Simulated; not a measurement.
Worked calculations on one periodic cell of amorphous Mo₂₄N₂₄: Mo24N24, 48 atoms, volume 548.8 Å³, made by a melt-quench on the CHGNet potential and relaxed with DFT. N atoms were pushed apart under 1.9 Å during the dynamics, to hinder bonds among them. It is a model cell: composition and starting density were chosen by hand, and all elements were melted together. Level of theory: PBE, scalar-relativistic without spin-orbit coupling (plane waves to 420 eV, PAW). Sampling: a 2×2×2 Γ-centred mesh; Fermi-Dirac width 0.1 eV; no spin polarisation. Its volume was relaxed, its shape was free, and it stands at a mean pressure of 0.3 GPa with stress components up to 0.5 GPa; the relaxation ran on one k-point at (1/4, 1/4, 1/4). Its density went from a set 9.41 to 7.99 g/cm³. The cell is small and was quenched far faster than a real film, so it is one sample of the glass.

Total energies at the same level (extrapolated to zero smearing): the glass cell -128168.598 eV at 0.3 GPa; MoN (P6_3/mmc, the ideal NiAs-type cell, without the Mo displacements and larger cell of real δ-MoN), relaxed, -10681.6902 eV for 4 atoms.

### Question
How much energy would crystallisation to that phase release at 0 K?

### Answer
Per atom: -128168.598/48 − (-10681.6902/4) = -2670.1791 − (-2670.4225) = +0.2434 eV. A formula unit has 2 atoms, so this is 2 × 0.2434 = 0.487 eV, or 47 kJ/mol (1 eV = 96.485 kJ/mol). A slowly cooled glass would likely release less on going to this same phase, while a crystal of lower energy than the ideal NiAs type would release more; no measured value is set beside it.

### Question
Count formal charges (Mo +6, N -3). What does the count lead one to expect at the Fermi level, and what does the calculation give?

### Answer
24 × (+6) + 24 × (-3) = +72. 72 electrons are left on cation states, in cation-cation bonds, defect levels or the conduction band. The calculation finds no gap beyond the smearing on this mesh.
